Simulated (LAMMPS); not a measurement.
Symmetric tilt boundaries about [1-10] in Al (fcc) at 0 K, each the lowest of many starting structures.

Method: classical force field (static), pair style meam, file MoCoNiVFeAlCr_2nn.meam; code LAMMPS.

| rotation (°) | energy | Σ | excess volume | plane |
|---|---|---|---|---|
| 38.9 | 0.445 J/m² | 9 | 0.36 Å | (114) |
| 70.5 | 0.372 J/m² | 3 | 0.27 Å | ? |
| 109 | 0.072 J/m² | 3 | 0.05 Å | (111) |
| 130 | ? | ? | 0.30 Å | (332) |

Problem. Some entries are withheld; supply them.

Solution. 
- 130, Σ: 11
- 130, energy: 0.474 J/m²
- 70.5, plane: (112)
